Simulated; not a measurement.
# Dissolving oxides in monoclinic HfO2

Cells of 16 cation and 32 anion sites of monoclinic HfO2, started on the undoped lattice; atoms and cell relaxed at PBE, the atoms first with the CHGNet potential, static lattice at 0 K. Guests replace Hf, two on neighbouring sites with an O vacancy next to them. Where both kinds of O site were run, the lower is taken. These are ordered model cells; other placings weren't searched. A relaxation keeps the symmetry of its start, so cells that end above P1 had no distortion open that lowers it, and may be saddles; none was kicked. Hf that leaves is counted as monoclinic HfO2.

Plane-wave PAW runs of the program, PBE at 420 eV, without spin–orbit coupling or a Hubbard term. No spin polarisation.

```csv
cell,atoms gained or lost,volume at the end (Å³),total energy (eV),energy per guest cation (eV)
unchanged,–,567.8,-269786.880,–
with two Al and one O vacancy,"+2 Al, −2 Hf, −1 O",564.2,-238845.993,+1.17
with two Ga and one O vacancy,"+2 Ga, −2 Hf, −1 O",567.5,-245331.659,+0.96
with two In and one O vacancy,"−2 Hf, +2 In, −1 O",573.0,-248959.916,+0.99
with two La and one O vacancy,"−2 Hf, +2 La, −1 O",590.3,-250273.148,?
```

References, each relaxed at the same level, as energy of the whole oxide per cation: Al from corundum, -1392.402 eV; Ga from beta Ga2O3, -4635.030 eV; Hf from monoclinic HfO2, -16861.680 eV; In from bixbyite In2O3, -6449.188 eV; La from hexagonal La2O3, -7106.034 eV.

Question: Work out the missing value, for «with two La and one O vacancy», and say where it stands among the rows.

Answer: [-250273.148 − (-269786.880) + 2 × (-16861.680) − 2 × (-7106.034)] / 2 = +1.22 eV, number 4 of 4 from the lowest. A positive value means that the change costs energy against the references at 0 K, at PBE.
